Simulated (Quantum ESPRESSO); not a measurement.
Quantum ESPRESSO run on KInO2 (R3m, 4 atoms in the cell): relaxation of the atoms.

Computed with LDA (PZ), GBRV 1.5 ultrasoft (LDA) pseudopotentials (plane waves; Quantum ESPRESSO 7.5).

Input as run:

```fortran
&control
 calculation = 'relax'
 prefix = 'run'
 outdir = './out'
 pseudo_dir = './'
 verbosity = 'high'
 forc_conv_thr = 7.8e-03
/
&system
 ibrav = 0
 nat = 4
 ntyp = 3
 ecutwfc = 40
 ecutrho = 200
 occupations = 'fixed'
 nbnd = 21
/
&electrons
 conv_thr = 1.0e-11
 mixing_beta = 0.5
/
&ions
/
ATOMIC_SPECIES
K     39.0983  k_lda_v1.4.uspp.F.UPF
In   114.8180  in_lda_v1.4.uspp.F.UPF
O     15.9990  o_lda_v1.2.uspp.F.UPF
ATOMIC_POSITIONS bohr
K     0.00000000    0.00000000   17.55833715
In    0.00000000    0.00000000    0.00000000
O     0.00000000    0.00000000    9.37238832
O     0.00000000    0.00000000   25.17739316
K_POINTS automatic
5 5 5  0 0 0
CELL_PARAMETERS bohr
   3.12430369     1.80381758    11.51659383
  -3.12430369     1.80381758    11.51659383
   0.00000000    -3.60763515    11.51659383
```

The program printed (abridged):

```
     Self-consistent Calculation

     iteration #  1     ecut=    40.00 Ry     beta= 0.50

---- Real-time Memory Report at c_bands before calling an iterative solver
           115 MiB given to the printing process from OS
            46 MiB allocation reported by mallinfo(arena+hblkhd)
------------------

     total energy              =    -254.43992861 Ry
     estimated scf accuracy    <       1.33859163 Ry

     iteration #  2     ecut=    40.00 Ry     beta= 0.50

---- Real-time Memory Report at c_bands before calling an iterative solver
           155 MiB given to the printing process from OS
   [... lines left out ...]

---- Real-time Memory Report at c_bands before calling an iterative solver
           161 MiB given to the printing process from OS
            82 MiB allocation reported by mallinfo(arena+hblkhd)
------------------

     total energy              =    -254.85012542 Ry
     estimated scf accuracy    <          5.2E-11 Ry

     iteration # 14     ecut=    40.00 Ry     beta= 0.50

---- Real-time Memory Report at c_bands before calling an iterative solver
           161 MiB given to the printing process from OS
            82 MiB allocation reported by mallinfo(arena+hblkhd)
------------------
     End of self-consistent calculation

     highest occupied, lowest unoccupied level (ev):     7.4896    9.6499

!    total energy              =    -254.85012542 Ry
     estimated scf accuracy    <          1.4E-12 Ry

     convergence has been achieved in  14 iterations

     Forces acting on atoms (cartesian axes, Ry/au):

     atom    1 type  1   force =     0.00000000    0.00000000   -0.02632010
     atom    2 type  2   force =     0.00000000   -0.00000000    0.02805297
     atom    3 type  3   force =     0.00000000    0.00000000    0.00392119
     atom    4 type  3   force =     0.00000000    0.00000000   -0.00565405

     Total force =     0.039078     Total SCF correction =     0.000003

     BFGS Geometry Optimization
     Energy error            =      1.5E-03 Ry
     Gradient error          =      2.8E-02 Ry/Bohr

   [... lines left out ...]
     highest occupied, lowest unoccupied level (ev):     7.5029    9.6690
!    total energy              =    -254.85384070 Ry
     Total force =     0.001434     Total SCF correction =     0.000001
     bfgs converged in   8 scf cycles and   7 bfgs steps
     Final energy             =    -254.8538407030 Ry
   [... lines left out ...]

     File ./out/run.bfgs deleted, as requested
Begin final coordinates

ATOMIC_POSITIONS (bohr)
K                0.0000000000       -0.0000000000       17.3422167407
In               0.0000000000       -0.0000000000        0.0719700253
O                0.0000000000        0.0000000000        9.4577714854
O                0.0000000000        0.0000000000       25.2361603786
End final coordinates

   JOB DONE.
```

The run converged. 

Summary of the result:
- Free energy E − TS = -3467.4631 eV
- Top of the valence band (on the code's own zero) = 7.50 eV
- Gap on the k-point mesh = 2.17 eV
- Largest force (vector length) = 0.024 eV/Å
- Relaxation steps = 7

The starting cell comes from a database of computed structures (which also holds hypothetical and non-ambient phases and stackings), without a prior relaxation at this level. Its lattice was rescaled by up to half a per cent. For this run, on top of that: one atom moved by 0.15 angstrom. The relaxation keeps the symmetry of its start, so its end need not be a minimum.

Cost on one core of a shared machine: roughly 4 min.
